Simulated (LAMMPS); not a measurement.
Simulation of a melt made from Si (diamond structure), 1000 atoms, at 2110 K and 0 GPa, brought to that temperature within a few picoseconds.

Computed with classical MD, pair style meam, file AlSiMgCuFe.meam; code LAMMPS. Angles are between neighbours closer than 3.34 Å, the first minimum of the pair distribution; the peak near 55° depends on this cutoff.

```csv
angle (°),"probability per degree, Si-Si-Si"
40.50,0.0000
43.50,0.0004
46.50,0.0029
49.50,0.0072
52.50,0.0110
55.50,0.0131
58.50,0.0130
61.50,0.0125
64.50,0.0107
67.50,0.0088
70.50,0.0077
73.50,0.0080
76.50,0.0086
79.50,0.0092
82.50,0.0096
85.50,0.0100
88.50,0.0103
91.50,0.0103
94.50,0.0103
97.50,0.0103
100.5,0.0102
103.5,0.0104
106.5,0.0103
109.5,0.0100
112.5,0.0097
115.5,0.0094
118.5,0.0088
121.5,0.0083
124.5,0.0079
127.5,0.0075
130.5,0.0073
133.5,0.0069
136.5,0.0066
139.5,0.0065
142.5,0.0056
145.5,0.0054
148.5,0.0049
151.5,0.0044
154.5,0.0041
157.5,0.0037
160.5,0.0031
163.5,0.0026
166.5,0.0022
169.5,0.0016
172.5,0.0012
175.5,0.0007
178.5,0.0002
```

Read from the full data:
- state found: liquid
- most common Si-Si-Si angle: in the 3° bin centred on 55.5° (mean of all 99°)
